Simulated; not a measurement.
Take Cd in the hcp (Mg type) structure (space group P6_3/mmc, No. 194; a = 3.016 Å, c = 5.822 Å) as the base.

Modification: a hydrostatic pressure of 30 GPa.

Levels (PAW, earlier PAW set): PBE (420 eV, no SOC); r2SCAN (500 eV, no SOC).

The geometry is relaxed with PBE.

| Item | Result |
|---|---|
| PBE pressure | 30.0 GPa |

Problem. Predict the pressure from r2SCAN.

Solution. The pressure falls by 3.1 GPa to 26.9 GPa.

Single points use the geometry relaxed with PBE. Their cutoffs differ, which shifts pressures a little. Load acts through the strain it causes; cell and atoms are relaxed under it. Stability against distortions was not tested. Competing high-pressure phases were not computed.
